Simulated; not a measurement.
**How far to go with the k-point mesh: GaN (R3m, 2 atoms in the cell)**

```yaml
crystal:
  lattice:
    - [0.00000, 2.24870, 2.24870]
    - [2.24870, 0.00000, 2.24870]
    - [2.24870, 2.24870, 0.00000]
  atoms:
    - { symbol: Ga, position: [0.00642, 0.00642, 0.00642] }
    - { symbol: N, position: [0.25000, 0.25000, 0.25000] }
```

Level of theory: PBE (plane waves, PAW).

Base settings: basis.ecutwfc = 30.9 Ry; kpoints.mp_grid.grid = 9 9 9; hamiltonian.xc = pbe; hamiltonian.pseudopotentials = {kind: paw} (the program's default PAW files); scf.occupations.method = fermi_dirac; scf.occupations.width = 0.0015 Ry.

The second cell is the first with its lattice scaled by 0.98.

Only quantities that move along the ladder and can be compared are tabulated.

The count of work is k-points × plane waves × bands × iterations; it is no time. 

The starting cell has typed, rounded lattice constants, without a prior relaxation at this level. Its lattice was rescaled by up to half a per cent. One atom was moved a little off its site on purpose. In the base run, with a pressure of about 7 GPa the cell is away from its equilibrium volume at this level. The program's pressure includes its estimate of the finite-basis (Pulay) stress.

```csv
kpoints.mp_grid.grid,free energy less the last step's (meV/atom),energy of the compressed cell less the first (meV/atom),pressure (GPa),largest difference of a force vector from the last step's (eV/Å),gap on the mesh (eV),count of work / last
2 2 2,863.23,69.98,10.10,0.020,1.461,0.0025
3 3 3,147.90,56.66,6.95,0.003,1.635,0.0033
4 4 4,31.69,54.60,6.51,0.001,1.683,0.0071
5 5 5,7.95,54.48,6.50,0.000,1.697,0.010
6 6 6,2.31,54.61,6.53,0.000,1.701,0.017
7 7 7,0.76,54.52,6.54,0.000,1.702,0.024
8 8 8,0.26,54.70,6.56,0.000,1.703,0.035
9 9 9,0.09,54.70,6.57,0.000,1.703,0.046
10 10 10,0.01,54.73,6.57,0.000,1.703,0.063
11 11 11,0.01,54.72,6.57,0.000,1.703,0.080
12 12 12,-0.01,54.71,6.57,0.000,1.703,0.10
13 13 13,0.02,54.67,6.57,0.000,1.703,0.13
15 15 15,0.00,54.70,6.57,0.000,1.703,0.19
16 16 16,0.00,54.70,6.57,0.000,1.703,0.23
18 18 18,-0.01,54.71,6.57,0.000,1.703,0.32
20 20 20,0.00,54.71,6.57,0.000,1.703,0.43
22 22 22,0.00,54.71,6.57,0.000,1.703,0.56
25 25 25,0.00,54.71,6.57,0.000,1.703,0.80
27 27 27,0.00,54.71,6.57,0.000,1.703,1.0
```

Coarsest kpoints.mp_grid.grid that holds the energy of the compressed cell less the first within 0.5 meV/atom of the last step, with all finer ones: 4 4 4, at 0.0071 of the last step's count of work; the step before is off by 2.0 meV/atom.

Coarsest kpoints.mp_grid.grid that holds the pressure within 1 GPa of the last step, with all finer ones: 3 3 3, at 0.0033 of the last step's count of work; the step before is off by 3.5 GPa.

Coarsest kpoints.mp_grid.grid that holds the forces within 0.01 eV/Å of the last step, with all finer ones: 3 3 3, at 0.0033 of the last step's count of work; the step before is off by 0.020 eV/Å.

The energy difference between the two cells stays within 1 meV/atom of the last step's from 4 4 4 on, the total only from 7 7 7 on: much of the error is common to both cells and cancels.

Keys are those of the program.
